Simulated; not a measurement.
Unnamed-code run on Y2O3 (Ia-3, 40 atoms in the cell): self-consistent single point.

Level of theory: PBE, PAW files (plane waves; the unnamed code).

```
Y2O3
1.0
   -5.36452     5.36452     5.36452
    5.36452    -5.36452     5.36452
    5.36452     5.36452    -5.36452
Y O
16 24
Direct
  0.50000   0.50000   0.50000
  0.50000   0.00000   0.00000
  0.00000   0.00000   0.50000
  0.00000   0.50000   0.00000
  0.25000   0.71650   0.46650
  0.75000   0.78350   0.03350
  0.46650   0.25000   0.71650
  0.03350   0.75000   0.78350
  0.71650   0.46650   0.25000
  0.78350   0.03350   0.75000
  0.75000   0.28350   0.53350
  0.25000   0.21650   0.96650
  0.53350   0.75000   0.28350
  0.96650   0.25000   0.21650
  0.28350   0.53350   0.75000
  0.21650   0.96650   0.25000
  0.53610   0.77370   0.54340
  0.73030   0.99270   0.95660
  0.76970   0.72630   0.26240
  0.96390   0.50730   0.23760
  0.54340   0.53610   0.77370
  0.95660   0.73030   0.99270
  0.26240   0.76970   0.72630
  0.23760   0.96390   0.50730
  0.77370   0.54340   0.53610
  0.99270   0.95660   0.73030
  0.72630   0.26240   0.76970
  0.50730   0.23760   0.96390
  0.46390   0.22630   0.45660
  0.26970   0.00730   0.04340
  0.23030   0.27370   0.73760
  0.03610   0.49270   0.76240
  0.45660   0.46390   0.22630
  0.04340   0.26970   0.00730
  0.73760   0.23030   0.27370
  0.76240   0.03610   0.49270
  0.22630   0.45660   0.46390
  0.00730   0.04340   0.26970
  0.27370   0.73760   0.23030
  0.49270   0.76240   0.03610
```

Reference input (self-consistent single point, DFT, PBE, plane waves, PAW files): basis.ecutwfc = 420 eV; kpoints.mp_grid.grid = 3 3 3; hamiltonian.xc = pbe; hamiltonian.pseudopotentials = {kind: paw} (the program's default PAW files); scf.occupations.method = methfessel_paxton; scf.occupations.width = 0.1 eV. This run's input differs from it in these lines:

Unnamed-code input:
```diff
@@ -47,3 +47,3 @@
 basis:
-  ecutwfc: 420.0
+  ecutwfc: 380.0
 kpoints:
```

Log, with long lists cut:

```
SCF iter   1: F=—  HF=-75283.838714 eV  |F-HF|=—  |Δ(HF+E_count)|=         —  Δρ=4.53e-2  dr2=1.60e1  ethr=3.10e-3  ⟨swp⟩=5.2  Hψ=2901  notcnv=0
all-band conjugate gradients solve this SCF's bands
preconditioner: auto → Resta (q_TF=auto, 2.445 Å⁻¹)
SCF iter   2: F=—  HF=-75281.522067 eV  |F-HF|=—  |Δ(HF+E_count)|=    2.32e0  S|Δr|=    0.00e0  Δρ=2.61e-2  dr2=5.78e0  ethr=3.10e-3  ⟨swp⟩=4.0  Hψ=1507  notcnv=0  defer=136
   [... lines left out ...]
SCF iter   7: F=—  HF=-75280.905550 eV  |F-HF|=—  |Δ(HF+E_count)|=   3.56e-4  S|Δr|=    0.00e0  Δρ=2.46e-5  dr2=4.74e-6  ethr=3.45e-8  ⟨swp⟩=2.0  Hψ=1231  notcnv=0  defer=136
SCF iter   8: F=—  HF=-75280.903700 eV  |F-HF|=—  |Δ(HF+E_count)|=   1.85e-3  S|Δr|=    0.00e0  Δρ=5.03e-6  dr2=2.78e-7  ethr=1.48e-9  ⟨swp⟩=2.0  Hψ=1326  notcnv=0  defer=136
SCF iter   9: F=-75280.903700 eV  HF=-75280.903700 eV  |F-HF|=2.63e-8  |Δ(HF+E_count)|=   3.27e-7  S|Δr|=    0.00e0  Δρ=1.55e-6  dr2=1.74e-8  ethr=3.13e-11  ⟨swp⟩=12.8  Hψ=3958  notcnv=0
SCF 1 converged in 9 iterations: F = -75280.903700 eV  dr2 = 1.74e-8
Stability not checked (fill_not_monotonic)
Free energy (F): -75280.903700 eV
Internal energy: -75280.903700 eV  (E = F + TS)
E sigma→0 (E₀):  -75280.903700 eV
Fermi energy:    9.632371 eV
--- Forces (eV/Å), atoms counted from 1 ---
  atom   1  Y      0.00000000    -0.00000000     0.00000000
  atom   2  Y      0.00000000     0.00000000     0.00000000
  atom   3  Y      0.00000000    -0.00000000     0.00000000
  atom   4  Y      0.00000000    -0.00000000    -0.00000000
  atom   5  Y     -0.12747059     0.00000000     0.00000000
   [... 31 lines left out ...]
   [... lines left out ...]
  atom  40  O     -0.03838159    -0.33848361     0.15519697
--- Stress (GPa, compression-positive) ---
       -2.531601      -0.000000       0.000000
       -0.000000      -2.531601       0.000000
        0.000000       0.000000      -2.531601
  P = ⅓ Tr σ = -2.5316 GPa (-25.316 kbar)
  The stress holds the Pulay correction. Without it, at fixed plane waves, as pw.x and ABINIT print it: P = -3.7400 GPa
```

The run converged in 9 iterations. Against the reference run the free energy rises by 9.3 meV/atom, the pressure stays at -2.53 GPa, the largest force stays at 0.374 eV/Å and the gap on the mesh hardly changes (4.059 to 4.058 eV).

The starting cell was generated: these elements placed on a structure prototype, without a prior relaxation; it need not be a known phase or ordering of this composition. Its lattice was rescaled by a random factor within 2.5 % of one. The unnamed code's pressure includes its estimate of the finite-basis (Pulay) stress. Without the estimate this run gives -3.74 GPa. The cutoff lies below the one recommended for these files.
